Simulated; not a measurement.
The parent structure is V₂O₃ in the corundum structure (space group R-3c, No. 167; a = 4.973 Å, c = 14.009 Å (hexagonal axes); ferromagnetic). Axes: x lies along a and z along c of the hexagonal cell.

Computed with DFT with r2SCAN, PAW potentials and a 500 eV plane-wave cutoff, without spin-orbit coupling.

Base values:

```
Property                               Value
-----------------------------  -------------
Shortest interatomic distance        1.969 Å
Pressure                             0.0 GPa
Largest site moment                  1.54 μB
Magnetic state                 ferromagnetic
```

It is then changed as follows: biaxial strain −3.79 %, plane normal [001], relaxed out of plane (Cartesian); in-plane vectors clamped, the third vector and the atoms free.

**Question.** What does the calculation give for the energy relative to the base, shortest interatomic distance, pressure, largest site moment and magnetic state after the change?

**Answer.** The energy increases by 30 meV/atom; the shortest interatomic distance shrinks by 0.025 Å (1.969 Å → 1.944 Å); the pressure (mean of the normal stresses, compression positive) goes from zero to 8.6 GPa; the largest site moment stays essentially unchanged (1.54 μB against 1.51 μB); the magnetic state stays ferromagnetic.

The magnetic state is the one reached from the starting moments; the real material's order can differ, and small cells can't hold many antiferromagnetic ones. No phonon test of stability was made. No Hubbard U is applied, and correlation can decide whether such a compound is a metal.
